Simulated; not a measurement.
Start of a relaxation of hcp Y (0 0 1) on cubic HfO2 (1 1 1) (film strained to the substrate, started from cuts of the bulks and a machine-learned relaxation; slabs Hf5O8 and Y4, which can lie off the formulas), prepared with a machine-learned potential:

```
CELL_PARAMETERS angstrom
      3.60452     0.00000    -0.03784
      1.80226     3.12160    -0.02969
     -1.17100     0.95186    25.55028
ATOMIC_POSITIONS crystal
  Hf 0.65081 0.69373 0.05175
  Hf 0.03373 0.01369 0.16730
  Hf 0.42547 0.32000 0.28104
  Hf 0.82297 0.62141 0.39478
  Hf 0.23875 0.90179 0.51034
  O  0.68520 0.69104 0.13950
  O  0.98425 0.04629 0.07929
  O  0.07971 0.99238 0.25282
  O  0.38221 0.34191 0.19631
  O  0.47219 0.29428 0.36584
  O  0.77645 0.64333 0.30937
  O  0.86299 0.59266 0.48297
  O  0.16921 0.94414 0.42267
  Y  0.73432 0.05261 0.60873
  Y  0.21888 0.30364 0.72392
  Y  0.97169 0.95125 0.83834
  Y  0.32363 0.32038 0.95398
```

The numbers are results of PBE (plane waves to 420 eV, PAW), not measurements. Spin–orbit coupling is left out; the runs are not spin-polarised. Its k-point mesh 10×10×1, Fermi–Dirac width 0.05 eV.

Held fixed: cell quantities a, b, gamma; free forces relaxed under 0.04 eV/Å.

### Question
What does it relax into, and how much energy is released?

### Answer
The energy falls by 0.786 eV, and the end has space group P1.

```
CELL_PARAMETERS angstrom
      3.60407    -0.00007    -0.06823
      1.80213     3.12158    -0.03855
     -1.37884     1.00614    26.26090
ATOMIC_POSITIONS crystal
  Hf 0.65911 0.67807 0.05706
  Hf 0.04015 0.99149 0.16923
  Hf 0.44968 0.28942 0.28106
  Hf 0.85822 0.58830 0.39295
  Hf 0.28119 0.85870 0.50516
  O  0.68829 0.66650 0.14120
  O  0.97860 0.01974 0.08342
  O  0.09708 0.96511 0.25308
  O  0.39274 0.31564 0.19715
  O  0.50654 0.26327 0.36511
  O  0.80168 0.61422 0.30919
  O  0.91488 0.56490 0.47884
  O  0.21101 0.91246 0.42104
  Y  0.70362 0.13784 0.61571
  Y  0.12051 0.43016 0.72731
  Y  0.86106 0.06238 0.83492
  Y  0.26810 0.36634 0.94653
```
